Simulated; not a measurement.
## Step by step: surface energy of the Al2Au(111) slab, the mean of its two faces

We look at the surface energy of the Al2Au(111) slab, the mean of its two faces. Reaction: 3 Al2Au (Fm-3m) → cell A.

A: a slab of Al2Au (Fm-3m) cut along (111), 9 atoms, hexagonal cell of 4.29 Å (15.9 Å²), symmetry P-3m1 within 0.02 Å, 8.4 Å thick under 16 Å of vacuum, in-plane vectors held at the crystal's; planes from bottom to top: (Al | Au | Al) × 3; all atoms within 0.5 Å of the crystal's sites, in a cell too small to show a reconstruction; spin state with PBE: run without spin.

Setting: static, neutral cells (PAW) whose structures rest at the PBE level. The program runs with its PAW set soft_1. Other levels take these structures. The lattices are those relaxed with PBE, so at other levels the solids can be strained, which adds to the spread. A dispersion term (D3(BJ), or D4 for r2SCAN) was computed beside these levels and is taken off wherever the name lacks it. Space groups of crystals are read within 0.01 Å. The runs are scalar-relativistic, without spin-orbit coupling.

Total energies of the cells in eV, at zero smearing width. They compare only within one column; the weights balance every element.

```
cell                atoms  weight           PBE          RPBE
------------------  -----  ------  ------------  ------------
A: Al2Au(111) slab      9      +1  -42680.48826  -42740.79272
Al2Au (Fm-3m)           3      −3  -14227.52756  -14247.57293
```

PBE: (-42680.48826) − 3 × (-14227.52756) = 2.0944 eV; dividing by 2 × 15.903 Å² and converting at 16.022 J/m² per eV/Å² gives 1.06 J/m².

RPBE: (-42740.79272) − 3 × (-14247.57293) = 1.9261 eV; dividing by 2 × 15.903 Å² and converting at 16.022 J/m² per eV/Å² gives 0.97 J/m².
